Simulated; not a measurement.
Where the default PAW files enter, the runs use the earlier of the program's two default sets.

Here is the system:

```xyz
2
Lattice="2.5640 0.0000 0.0000 0.0000 2.5640 0.0000 1.2820 1.2820 1.8130" Properties=species:S:1:pos:R:3 pbc="T T T"
B      0.0000     0.0000     0.0000
N      1.2820     2.5640     0.9065
```

Space group of this cell: F-43m, zinc blende. The cell is taken as given; by r2SCAN its mean pressure is -5.4 GPa.

These are r2SCAN (plane waves, PAW) values and carry that method's errors.

The current runs along the normal of the first two printed vectors; no spin-orbit coupling. Scaled by the factor s: both lengths across the current (ions clamped). Meshes 16×16×16 and 12×12 across the current in all rows.

```json
[
 {"s": "0.98", "mean pressure (GPa)": "10.7", "band gap (eV)": "4.83"},
 {"s": "1.00", "mean pressure (GPa)": "-5.4", "band gap (eV)": "4.98"},
 {"s": "1.02", "mean pressure (GPa)": "-19.1", "band gap (eV)": "?"}
]
```

Q: Take the slope of the band gap against ln s from the two given rows, extrapolate to s = 1.02, and say what the run there gives.

A: Slope = (4.83 − 4.98) / ln 0.98 = 7.42 eV. The line gives 4.98 + (7.42) × ln 1.02 = 5.13 eV. The run gives 4.58 eV, 0.55 eV under the line, 372 % of the predicted step.
